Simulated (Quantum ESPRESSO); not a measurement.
Worked example: self-consistent single point of LaN (Fm-3m, 2 atoms in the cell) in Quantum ESPRESSO.

Level of theory: RPBE, SSSP 1.1.2 efficiency (PBE) pseudopotentials (plane waves; Quantum ESPRESSO).

```xyz
2
Lattice="0.0000 2.6450 2.6450 2.6450 0.0000 2.6450 2.6450 2.6450 0.0000" Properties=species:S:1:pos:R:3 pbc="T T T"
La     0.0000     0.0000     0.0000
N      2.6450     2.6450     2.6450
```

Reference input (self-consistent single point, DFT, PBEsol, plane waves, SSSP 1.1.2 efficiency (PBE) pseudopotentials): ecutwfc = 50 Ry; ecutrho = 400 Ry; occupations = smearing; smearing = methfessel-paxton; degauss = 0.0147 Ry; input_dft = pbesol; potentials = {La: La.GGA-PBE-paw-v1.0.UPF, N: N.pbe-n-radius_5.UPF}; K_POINTS = automatic 11 11 11 0 0 0; conv_thr = 1e-09 Ry. This run's input differs from it in these lines:

```diff
@@ -17,3 +17,3 @@
   degauss = 0.0147
-  input_dft = 'pbesol'
+  input_dft = 'rpbe'
 /
```

Output, abridged:

```
     Self-consistent Calculation

     iteration #  1     ecut=    50.00 Ry     beta= 0.70

     negative rho (up, down):  1.284E-06 0.000E+00

     total energy              =    -478.82720731 Ry
     estimated scf accuracy    <       0.89545130 Ry

     iteration #  2     ecut=    50.00 Ry     beta= 0.70

     total energy              =    -478.64156424 Ry
     estimated scf accuracy    <       4.17699927 Ry

     iteration #  3     ecut=    50.00 Ry     beta= 0.70

     total energy              =    -479.29042510 Ry
     estimated scf accuracy    <       0.05727388 Ry

   [... 12 blocks of this kind left out ...]

     iteration # 16     ecut=    50.00 Ry     beta= 0.70

     negative rho (up, down):  2.766E-06 0.000E+00

     total energy              =    -479.32983626 Ry
     estimated scf accuracy    <       0.00000002 Ry

     iteration # 17     ecut=    50.00 Ry     beta= 0.70

     negative rho (up, down):  2.818E-06 0.000E+00
     End of self-consistent calculation

     the Fermi energy is    11.9744 ev

!    total energy              =    -479.32983628 Ry
     estimated scf accuracy    <          6.4E-10 Ry
     smearing contrib. (-TS)   =       0.00013500 Ry
     internal energy E=F+TS    =    -479.32997128 Ry

     convergence has been achieved in  17 iterations

     negative rho (up, down):  2.818E-06 0.000E+00

     Forces acting on atoms (cartesian axes, Ry/au):

     atom    1 type  1   force =     0.00000000    0.00000000    0.00000000
     atom    2 type  2   force =     0.00000000    0.00000000    0.00000000

     Total force =     0.000000     Total SCF correction =     0.000000

     negative rho (up, down):  2.818E-06 0.000E+00
          total   stress  (Ry/bohr**3)                   (kbar)     P=       38.98
   0.00026497  -0.00000000  -0.00000000           38.98       -0.00       -0.00
  -0.00000000   0.00026497  -0.00000000           -0.00       38.98       -0.00
  -0.00000000  -0.00000000   0.00026497           -0.00       -0.00       38.98

   JOB DONE.
```

The run converged in 17 iterations. Against the reference run the pressure goes from -2.33 to 3.90 GPa.

The starting cell comes from a database of published, mostly measured structures (it also holds non-ambient and calculated ones), without a prior relaxation at this level. With a pressure of about 4 GPa the cell is away from its equilibrium volume at this level.

Cost on one core of a shared machine: roughly 2 min.
